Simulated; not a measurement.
A structure of AlN 2H with hex-E stacking, 11 layers off equilibrium:

```yaml
crystal:
  lattice:
    - [3.13023, 0.00000, 0.00000]
    - [-1.56512, 2.71086, 0.00000]
    - [0.00000, 0.00000, 27.59937]
  atoms:
    - { symbol: Al, position: [0.00000, 0.00000, 0.00000] }
    - { symbol: N, position: [0.00000, 0.00000, 0.06818] }
    - { symbol: Al, position: [0.33333, 0.66667, 0.09091] }
    - { symbol: N, position: [0.33333, 0.66667, 0.15909] }
    - { symbol: Al, position: [0.00000, 0.00000, 0.18182] }
    - { symbol: N, position: [0.00000, 0.00000, 0.25000] }
    - { symbol: Al, position: [0.33333, 0.66667, 0.27273] }
    - { symbol: N, position: [0.33333, 0.66667, 0.34091] }
    - { symbol: Al, position: [0.00000, 0.00000, 0.36364] }
    - { symbol: N, position: [0.00000, 0.00000, 0.43182] }
    - { symbol: Al, position: [0.33333, 0.66667, 0.45455] }
    - { symbol: N, position: [0.33333, 0.66667, 0.52273] }
    - { symbol: Al, position: [0.00000, 0.00000, 0.54545] }
    - { symbol: N, position: [0.00000, 0.00000, 0.61364] }
    - { symbol: Al, position: [0.33333, 0.66667, 0.63636] }
    - { symbol: N, position: [0.33333, 0.66667, 0.70455] }
    - { symbol: Al, position: [0.00000, 0.00000, 0.72727] }
    - { symbol: N, position: [0.00000, 0.00000, 0.79545] }
    - { symbol: Al, position: [0.33333, 0.66667, 0.81818] }
    - { symbol: N, position: [0.33333, 0.66667, 0.88636] }
    - { symbol: Al, position: [0.66667, 0.33333, 0.90909] }
    - { symbol: N, position: [0.66667, 0.33333, 0.97727] }
```

All values below come from PBE (plane waves to 420 eV, PAW). No spin–orbit coupling. Its k-point mesh 9×9×2, Fermi–Dirac width 0.01 eV.

Question: What forces act on the atoms (eV/Å, in the order given), and what is the pressure?

Answer: 
```csv
atom,Fx,Fy,Fz
Al1,0.000,0.000,-0.354
N2,0.000,0.000,0.366
Al3,0.000,0.000,-0.188
N4,0.000,0.000,0.366
Al5,0.000,0.000,-0.368
N6,0.000,0.000,0.365
Al7,0.000,0.000,-0.365
N8,0.000,0.000,0.364
Al9,0.000,0.000,-0.364
N10,0.000,0.000,0.364
Al11,0.000,0.000,-0.364
N12,0.000,0.000,0.364
Al13,0.000,0.000,-0.364
N14,0.000,0.000,0.364
Al15,0.000,0.000,-0.363
N16,0.000,0.000,0.363
Al17,0.000,0.000,-0.365
N18,0.000,0.000,0.355
Al19,0.000,0.000,-0.531
N20,0.000,0.000,0.352
Al21,0.000,0.000,-0.354
N22,0.000,0.000,0.358
```

Pressure: 0.31 GPa.
